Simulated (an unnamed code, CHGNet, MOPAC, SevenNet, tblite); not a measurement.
How well does each level of theory give the equilibrium volume per atom of TeO2 (Pbca, No. 61)?

Reference value: 15.36 Å³/atom (measured, temperature not stated, no zero-point or thermal correction, from a published cell, pressure not stated; literature value).

**Question.** What do GFN1-xTB, PM7 semi-empirical Hartree-Fock (MOPAC), CHGNet-r²SCAN, SevenNet-0, LDA, PBE, PBEsol, PBE-D4, PBEsol-D3(BJ), r²SCAN give, and how far is each from the reference?

**Answer.** 
```json
[
 {"level (code)": "GFN1-xTB (tblite)", "value (Å³/atom)": "12.51", "difference (%)": "-18.6"},
 {"level (code)": "PM7 semi-empirical Hartree-Fock (MOPAC)", "value (Å³/atom)": "13.31", "difference (%)": "-13.3"},
 {"level (code)": "CHGNet-r²SCAN", "value (Å³/atom)": "15.85", "difference (%)": "+3.2"},
 {"level (code)": "SevenNet-0", "value (Å³/atom)": "16.29", "difference (%)": "+6.1"},
 {"level (code)": "LDA (unnamed code)", "value (Å³/atom)": "14.30", "difference (%)": "-6.9"},
 {"level (code)": "PBE (unnamed code)", "value (Å³/atom)": "16.76", "difference (%)": "+9.1"},
 {"level (code)": "PBEsol (unnamed code)", "value (Å³/atom)": "15.17", "difference (%)": "-1.2"},
 {"level (code)": "PBE-D4 (unnamed code)", "value (Å³/atom)": "15.22", "difference (%)": "-0.9"},
 {"level (code)": "PBEsol-D3(BJ) (unnamed code)", "value (Å³/atom)": "14.42", "difference (%)": "-6.1"},
 {"level (code)": "r²SCAN (unnamed code)", "value (Å³/atom)": "15.93", "difference (%)": "+3.7"}
]
```

The levels aren't ranked against this reference (sources at odds).

The measured value isn't corrected to a static lattice, so vibrations enter the comparison. A static lattice is as a rule a little smaller than the measured one.  GFN1-xTB, PM7 semi-empirical Hartree-Fock (MOPAC): the method was fitted mainly to molecules. GFN1-xTB, PM7 semi-empirical Hartree-Fock (MOPAC): the run uses a supercell at the zone centre in place of a k mesh. Cutoffs differ between the levels. The unnamed code's density-functional and Hartree–Fock values are scalar-relativistic unless marked +SOC, with PAW data made under PBE.

Machine-learned potentials (CHGNet-r²SCAN, SevenNet-0) are trained on DFT data: a solid inside that data is no test of them.

Differences are worked out from the printed values.

The unnamed code is a first-principles code.
